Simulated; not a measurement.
The parent structure is a 10-atom supercell of KNbO$_{3}$ in the cubic perovskite structure (space group Pm-3m, No. 221; a = 4.0266 Å) at its relaxed geometry.

Method: DFT with PBE, PAW potentials and a 420 eV plane-wave cutoff, no spin-orbit coupling, earlier PAW set.

One neutral defect a cell, atoms relaxed at fixed cell.

One change was made to it. Results:

The pressure goes from zero to -1.8 GPa; the largest displacement of a host atom from its site in the perfect cell is 0.17 Å.

Q: Name the change that was made.
(A) O on a K site (antisite)
(B) K vacancy
(C) Y on a Nb site

A: B, K vacancy. For comparison, the pressure in the other runs: O on a K site (antisite) gives 0.8 GPa; Y on a Nb site gives 22.6 GPa.

The magnetic state is the one reached from the starting moments; the real material's order can differ, and small cells can't hold many antiferromagnetic ones. The cell is small, so the values are those of an ordered compound at a high defect concentration; dilute-limit values will differ. The mesh was chosen for an insulator and is coarse for the gapless case. No Hubbard U is applied, and correlation can decide whether such a compound is a metal. Many cubic perovskites are stable only at high temperature; tilts and polar distortions were not tested. This is not the structure that KNbO3 has at room temperature and ambient pressure.
